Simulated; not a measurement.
A bare Co wire along [0001], 13 atoms a period, relaxed period 3.909 Å, atoms relaxed at each strain.

| strain | energy (meV a period) | axial force (nN) |
|---|---|---|
| -0.015 | +22.1 | -1.18 |
| +0.015 | +21.3 | +1.24 |

All values below come from PBE (plane waves to 420 eV, PAW). Mesh 1×1×16. Collinear spin, started with parallel moments, and moments remain. Periodic along z alone, with about 11 Å of vacuum beside it. An idealised model, cut from the bulk lattice. Symmetry and one short period hold its shape; lower forms weren't sought. No Hubbard term is applied. Fermi–Dirac width 0.05 eV. Buckling under compression is shut out by symmetry and the short period. Energies are free energies at a Fermi–Dirac width of 0.05 eV, from the unstrained cell.

Largest distance between nuclei across the axis 5.0 Å.

Q: Work out the axial stiffness dF/dε in two ways, and what it means for a modulus.

A: From the forces: (+1.24 − (-1.18))/0.030 = 80.7 nN. From the energies: (E₊ + E₋)/(ε² c) = 0.0434 eV/(0.015² × 3.909 Å) = 49.34 eV/Å = 79.1 nN. The two agree to within 2 %. A modulus needs an area, which is a convention at this size: a disc as wide as the nuclei (5.0 Å) gives 411 GPa, one 2.5 Å wider 183 GPa.
